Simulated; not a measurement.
A 97-atom cell of H interstitial started at a bond centre in 4H silicon carbide, charge −1, off equilibrium (a step of a relaxation). The numbers are results of PBE, PAW (plane waves to 420 eV), not measurements. 2×2×2 shifted k-points, no spin polarisation. The relaxation began from the geometry relaxed at the charge before, with small random moves. Other starts of this defect can end lower.

```
97
Lattice="9.282 0.000 0.000 0.000 10.718 0.000 0.000 0.000 10.129" Properties=species:S:1:pos:R:3 pbc="T T T"
Si     0.017    -0.023     4.976
Si     0.007     0.006    10.114
Si     0.016     1.807     2.546
Si     0.009     3.596     7.591
Si     1.566     0.911     7.575
Si     1.526     2.670     5.029
Si     1.554     2.690    10.120
Si     1.560     4.466     2.527
C     -0.021    -0.019     1.886
C     -0.051     0.012     6.903
C      0.014     1.761     4.409
C      0.008     3.587     9.488
C      1.557     0.896     9.483
C      1.557     2.687     1.879
C      1.519     2.685     6.923
C      1.559     4.466     4.422
Si     0.014     5.360     5.057
Si     0.011     5.367    10.114
Si     0.014     7.143     2.519
Si     0.107     8.829     7.612
Si     1.575     6.223     7.585
Si     1.569     8.067     5.053
Si     1.578     8.040    10.121
Si     1.589     9.845     2.508
C      0.018     5.361     1.883
C      0.010     5.364     6.947
C     -0.008     7.172     4.430
C      0.028     8.935     9.489
C      1.570     6.258     9.489
C      1.567     8.042     1.883
C      1.628     7.980     6.919
C      1.521     9.831     4.415
Si     3.117    -0.024     5.051
Si     3.105     0.004    10.111
Si     3.106     1.795     2.520
Si     3.095     3.563     7.579
Si     4.630     0.904     7.590
Si     4.646     2.679     5.054
Si     4.651     2.689    10.111
Si     4.657     4.471     2.526
C      3.108     0.008     1.884
C      3.070     0.014     6.979
C      3.085     1.790     4.391
C      3.105     3.580     9.485
C      4.653     0.900     9.490
C      4.655     2.687     1.882
C      4.638     2.686     6.952
C      4.651     4.465     4.428
Si     3.110     5.360     5.055
Si     3.115     5.359    10.114
Si     3.109     7.142     2.523
Si     3.133     8.933     7.590
Si     4.652     6.257     7.587
Si     4.655     8.040     5.049
Si     4.661     8.046    10.113
Si     4.655     9.830     2.525
C      3.112     5.365     1.885
C      3.111     5.347     6.944
C      3.115     7.142     4.419
C      3.120     8.937     9.486
C      4.656     6.265     9.487
C      4.660     8.045     1.890
C      4.666     8.043     6.949
C      4.643     9.835     4.428
Si     6.204    -0.013     5.071
Si     6.190     0.006    10.120
Si     6.194     1.788     2.521
Si     6.175     3.605     7.578
Si     7.672     1.040     7.583
Si     7.749     2.719     5.019
Si     7.744     2.699    10.128
Si     7.752     4.476     2.520
C      6.200     0.002     1.883
C      6.209     0.002     6.978
C      6.227     1.782     4.424
C      6.201     3.586     9.487
C      7.748     0.913     9.485
C      7.743     2.692     1.882
C      7.744     2.715     6.952
C      7.745     4.473     4.426
Si     6.195     5.367     5.046
Si     6.204     5.372    10.115
Si     6.201     7.148     2.527
Si     6.208     8.974     7.582
Si     7.743     6.250     7.583
Si     7.751     8.006     5.029
Si     7.749     8.043    10.115
Si     7.716     9.826     2.542
C      6.204     5.363     1.888
C      6.194     5.378     6.944
C      6.197     7.152     4.424
C      6.210     8.945     9.494
C      7.748     6.259     9.483
C      7.748     8.046     1.881
C      7.784     8.044     6.923
C      7.717     9.798     4.434
H     -1.018    -0.589     7.112
```

Q: Which atoms (counted from 1) feel the largest forces, and how much energy is released by the end of this relaxation?

A: 
| atom | Fx | Fy | Fz | size (eV/Å) |
|---|---|---|---|---|
| C79 | -0.27 | 1.16 | -0.71 | 1.39 |
| C32 | 1.32 | -0.30 | -0.15 | 1.36 |
| Si1 | -0.84 | 0.52 | 0.76 | 1.25 |
| Si33 | -0.80 | 0.88 | 0.26 | 1.21 |
| C27 | 0.90 | -0.73 | -0.35 | 1.21 |
| Si84 | 0.38 | -1.09 | 0.19 | 1.17 |
Relaxation lowers the energy by 3.06 eV.
